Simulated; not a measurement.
## Ba(Zr,Ti)S3: Ba₂TiZrS₆

A constructed 20-atom cell of Ba(Zr,Ti)S3 started in the GdFeO3-type perovskite structure, site fractions Zr 0.500, Ti 0.500, short-range order -1.00 in the first shell of the mixed sites (0 is random, a negative value favours unlike neighbours), space group P2_1/c at the end, an ordered arrangement that its symmetry holds.

Values marked by level come from PBE (plane waves to 420 eV, PAW); HSE06 (plane waves to 420 eV, PAW). Geometries and values that name no level are of the first. Spin–orbit coupling is left out; the runs are not spin-polarised; PBE gaps are too small against experiment. Its k-point mesh 3×3×2, Fermi–Dirac width 0.01 eV. HSE06 ran on meshes of its own (2×2×2); its edges and gaps are taken over the mesh and over extra points off it, mostly where PBE has its edges.

- volume per atom: 23.90 Å³
- Ba–S bonds: 3.388 Å on average, from 3.158 to 3.819 (40)
- Ba–Ti distances (neighbouring cations, not bonds): 4.272 Å on average, from 4.046 to 4.498 (16)
- Ba–Zr distances (neighbouring cations, not bonds): 4.272 Å on average, from 4.052 to 4.503 (16)
- S–Zr bonds: 2.552 Å on average, from 2.547 to 2.559 (12)
- PBE gap over the mesh and a search of the zone: 0.50 eV
- HSE06 gap (2×2×2 mesh): 1.22 eV

```xyz
20
Lattice="0.0000 -0.0048 6.9515 6.9782 0.0000 0.0000 0.0000 9.8554 -0.0069" Properties=species:S:1:pos:R:3 pbc="T T T"
Ba     0.2765     2.4587     0.0536
Ba     6.7017     7.3918     6.8910
Ba     3.2126     7.3840     3.5259
Ba     3.7656     2.4666     3.4187
Zr     0.0000    -0.0024     3.4758
Ti     3.4891     0.0000     0.0000
Zr     3.4891     4.9277    -0.0034
Ti     0.0000     4.9253     3.4723
S      6.9637     2.5173     3.8613
S      0.0144     7.3332     3.0834
S      3.5035     7.4474     0.3821
S      3.4747     2.4031     6.5625
S      1.5540     9.5664     5.4661
S      5.4242     0.2841     1.4785
S      2.0099     0.2851     1.9175
S      4.9683     9.5655     5.0272
S      5.0431     5.2094     4.9508
S      1.9351     4.6411     1.9938
S      5.4990     4.6402     1.5549
S      1.4792     5.2103     5.3898
```
